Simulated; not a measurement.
Consider Pt vacancy in Cu3Pt (Pm-3m), neutral cell. All values below come from PBE, PAW (plane waves to 420 eV).

Cell of 32 host sites held at the relaxed PBE lattice; a 2×2×2 k-point mesh shifted by half a step; Fermi-Dirac width 0.10 eV, spin-restricted; finite-size errors left in. Static, classical nuclei. Spin-orbit coupling is left out. Forms of the defect that were not tried may lie lower. The start lies 0.060 eV above the lowest site run (PBE).

Barriers: single points on a 4×4×4 k-point mesh shifted by half a step at the bands' geometries.

The step: Cu moves across to the other sublattice, leaving an antisite beside a new vacancy; the atom moves 2.57 Å along (0.00, -0.49, -0.49) of the unit cell; from a vacant Pt site with 12 nearest neighbours to a vacant Cu site with 12 nearest neighbours, Cu on the Pt site 2.64 Å away; the moving atom starts with neighbours 4 Cu at 2.59, 4 Cu at 2.66; 2 Pt at 2.64, Pt at 2.68 Å and ends with 4 Cu at 2.58, 6 Cu at 2.61, Cu at 2.63 Å.

Give the migration barrier of this step at the level PBE, PAW.

0.65 eV forward and 0.71 eV backward. At the saddle the moving atom has neighbours 4 Cu at 2.39, Cu at 2.89, Cu at 2.90; 2 Pt at 2.87 Å. The saddle point's order was not checked, and it lies on a symmetry element of the cell, where a band can be held.
